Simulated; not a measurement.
A structure of Mg-slab on MoTe2 (a run towards one local minimum of the spacing) (MoTe2 trigonal-prismatic (1H); layers strained to one cell) off equilibrium:

```xyz
25
Lattice="6.0684 0.0000 0.0000 -3.0342 5.2554 0.0000 0.0000 0.0000 32.2000" Properties=species:S:1:pos:R:3 pbc="T T T"
Te    -1.0114     5.2554     9.0000
Te     2.0228     3.5036     9.0000
Te    -1.0114     1.7518     9.0000
Mo     1.0114     1.7518    10.8100
Mo     1.0114     5.2554    10.8100
Mo    -2.0228     3.5036    10.8100
Te    -1.0114     5.2554    12.6200
Te     2.0228     3.5036    12.6200
Te    -1.0114     1.7518    12.6200
Mg    -1.5171     4.3795    15.5200
Mg     0.0000     1.7518    15.5200
Mg     1.5171     4.3795    15.5200
Mg     3.0342     1.7518    15.5200
Mg     0.0000     0.0000    18.0800
Mg    -1.5171     2.6277    18.0800
Mg     3.0342     0.0000    18.0800
Mg     1.5171     2.6277    18.0800
Mg    -1.5171     4.3795    20.6400
Mg     0.0000     1.7518    20.6400
Mg     1.5171     4.3795    20.6400
Mg     3.0342     1.7518    20.6400
Mg     0.0000     0.0000    23.2000
Mg    -1.5171     2.6277    23.2000
Mg     3.0342     0.0000    23.2000
Mg     1.5171     2.6277    23.2000
```

Computed with PBE+D3(BJ) (plane waves to 420 eV, PAW). No spin–orbit coupling; the runs are not spin-polarised. Its k-point mesh 6×6×1, Fermi–Dirac width 0.05 eV. A dipole correction is on.

Q: What forces act on the atoms (eV/Å, in the order given)?

A: 
```
atom      Fx      Fy      Fz
----  ------  ------  ------
Te1   -0.006  -0.005  -0.073
Te2   -0.002   0.007  -0.073
Te3    0.007  -0.002  -0.073
Mo4   -0.017  -0.003  -0.206
Mo5    0.011  -0.013  -0.206
Mo6    0.006   0.016  -0.206
Te7    0.001   0.012   0.241
Te8    0.010  -0.007   0.241
Te9   -0.011  -0.005   0.241
Mg10   0.016   0.032  -0.122
Mg11  -0.036  -0.002  -0.122
Mg12   0.020  -0.030  -0.122
Mg13   0.000   0.000  -0.134
Mg14   0.000   0.000   0.010
Mg15   0.000  -0.010   0.026
Mg16  -0.008   0.005   0.026
Mg17   0.008   0.005   0.026
Mg18  -0.005  -0.012  -0.065
Mg19   0.013   0.002  -0.065
Mg20  -0.008   0.010  -0.065
Mg21   0.000   0.000  -0.069
Mg22   0.000   0.000   0.199
Mg23   0.001   0.000   0.196
Mg24  -0.001  -0.001   0.196
Mg25   0.000   0.001   0.196
```
